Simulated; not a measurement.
We consider CsCl-type FeAl, described by PBEsol (plane waves, PAW).

Numerical settings: plane-wave cutoff 520 eV, 18×18×18 k mesh, Fermi–Dirac smearing 0.05 eV, no spin polarisation, scalar-relativistic PAW data made under PBE.

The volume scan:

```
V (Å³/atom)  E − E_lowest (meV/atom)  P (GPa)
-----------  -----------------------  -------
10.770                         27.64    13.62
11.000                         11.82     8.59
11.229                          2.83     4.06
11.458                          0.00    -0.02
11.687                          2.71    -3.70
11.916                         10.42    -7.02
12.145                         22.62   -10.00
```

**Question.** What bulk modulus B0 and pressure derivative B′ does a third-order Birch–Murnaghan fit give?

**Answer.** V0 = 11.456 Å³/atom, B0 = 194 GPa, B′ = 4.2 (fit to the energies at full precision).

Measured, for comparison: bulk modulus 152 GPa (room temperature, no zero-point or thermal correction; as tabulated in Yamada et al. (2019), arXiv:1910.09660); equilibrium volume per atom 12.32 Å³/atom (room temperature, no zero-point or thermal correction; as tabulated in Liu et al. (2023), doi:10.1107/s2414314623010659). Computed (rounded) less measured: bulk modulus +28 %, equilibrium volume per atom -7.0 %.

The program is an electronic-structure code.
